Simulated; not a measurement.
We look at the formation energy of BaO (rock salt, Fm-3m) from the elements. Reaction: Ba (bcc) + 1/2 O2 (gas) → BaO (rock salt). The sign is products less reactants. The value is per atom of the solid.

BaO (rock salt, Fm-3m), 2 atoms in the cell, k-point mesh 10×10×10 on the run's own vectors.
```
BaO
1.0
    0.00000     2.78676     2.78676
    2.78676     0.00000     2.78676
    2.78676     2.78676     0.00000
Ba O
1 1
Direct
  0.00000   0.00000   0.00000
  0.50000   0.50000   0.50000
```

Ba (bcc, Im-3m), 1 atom in the cell, k-point mesh 18×18×18 on the run's own vectors. Conventional cell: a = b = c = 5.020 Å, α = β = γ = 90.00°.

An isolated O2 molecule (triplet) in a box of 11 × 11 × 13 Å.

Computed with an electronic-structure code (plane waves, PAW), the program's default PAW set, cutoff 420 eV, 500 eV for r2SCAN. The structures are at rest with PBE; other levels are single points on them, but for the rows marked own geometry. HSE06 runs on coarser k-point meshes, mended by the PBE difference between the two meshes. Some cells are metallic or hold partly filled levels, where a hybrid on a coarse mesh is less sure. Neutral cells; Fermi-Dirac smearing of at most 0.10 eV in the solids, energies taken to zero width. The lattices are those relaxed with PBE, so at other levels the solids can be strained, which adds to the spread. A dispersion term (D3(BJ), or D4 for r2SCAN) was computed beside these levels and is taken off wherever the name lacks it. Static lattices, no vibrational contributions. The runs are scalar-relativistic, without spin-orbit coupling.

Give the value at the level r2SCAN.

-2.76 eV/atom, for Ba (bcc) + 1/2 O2 (gas) → BaO (rock salt).

List the value at the remaining levels and say how far they part.


```json
[
 {"Method": "PBE+D3(BJ)", "value (eV/atom)": "-2.64", "less r2SCAN": "0.12"},
 {"Method": "r2SCAN+D4", "value (eV/atom)": "-2.80", "less r2SCAN": "-0.04"},
 {"Method": "HSE06+D3(BJ)", "value (eV/atom)": "-2.74", "less r2SCAN": "0.02"},
 {"Method": "r2SCAN (own geometry)", "value (eV/atom)": "-2.76", "less r2SCAN": "0.00"}
]
```

The levels span 0.16 eV/atom, from r2SCAN+D4 (-2.80) to PBE+D3(BJ) (-2.64).

The program is a code for electronic structure.
